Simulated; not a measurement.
V under load (space group Im-3m), PBEsol, DFPT electron-phonon coupling, linearised Boltzmann equation run with an electronic-structure code. Condition of this run: hydrostatic pressure -4 GPa (the target of the relaxation). Phonon-limited resistivity 25.7 μΩ·cm at 300 K, 35.1 μΩ·cm at 400 K, current-weighted mean free path 1.54 nm, Drude plasma energy 8.22 eV.

Estimate the resistivity of a 80 nm square wire with diffuse walls from ρ ≈ ρ₀(1 + 3ℓ/4d).

1 + 0.75 × 1.54/80 = 1.01, so ρ ≈ 26.1 μΩ·cm and a line 1 μm long has 40.7 Ω. The formula is the free-electron limit for d well above ℓ; grain boundaries add to it.

Estimate the electronic thermal conductivity at 300 K by the Wiedemann-Franz law (L₀ = 2.44×10⁻⁸ W·Ω/K²).

L₀T/ρ = 2.44×10⁻⁸ × 300/(25.7×10⁻⁸) = 28.5 W/(m·K). Inelastic scattering puts the true Lorenz number somewhat under L₀ near and below the Debye temperature.

What is the classical skin depth at 1 GHz (nonmagnetic, μ₀ = 1.257×10⁻⁶ H/m)?

δ = √(ρ/(π f μ₀)) = 8070 nm.

A metal at this level (no band gap). Only scattering by harmonic phonons is included (no impurities, grain boundaries, electron-electron scattering or thermal expansion). Spin-orbit coupling is left out. Values near or above 100 μΩ·cm, or paths under about 2 nm, lie near resistivity saturation, where the Boltzmann equation overshoots. The run warned that the eigensolver left some states short of its tolerance. Halving the electron mesh (40x40x40) moves the resistivity by up to 2 % at 300 K, the mean free path by up to 4 %. Smearing 0.20 eV; phonons on a 6x6x6 q mesh, which this run doesn't test.

Treated as nonmagnetic (a ferromagnetic start lost its moment, other orders weren't tried): V under load (space group Im-3m).
